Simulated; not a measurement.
How the band gap of Nb2O5 (C2/m, No. 12, 7 atoms in the cell; start mp-1595) moves with the method

No measured value is used here.

Unless a cell is named, each level is at its own relaxed cell (r²SCAN 14.03 Å³/atom).

Question: Put these levels in order of the band gap that they give for Nb2O5 (C2/m, No. 12, 7 atoms in the cell; start mp-1595), smallest first: HSE06, dielectric-dependent PBEsol hybrid, r²SCAN.

Answer: r²SCAN (2.75 eV), HSE06 (3.64 eV), dielectric-dependent PBEsol hybrid (3.81 eV)

Computed values are for a static lattice. Spin–orbit coupling is included only where a level's name says +SOC; with heavier elements it mostly lowers gaps and can invert bands.  Values are at the PBEsol cell; r²SCAN at the level's own relaxed cell. Cutoffs and k meshes differ between the levels. The program's density-functional and Hartree–Fock values are scalar-relativistic unless marked +SOC, with PAW data made under PBE.

A start named mp-… is a Materials Project structure, which need not be a measured phase.
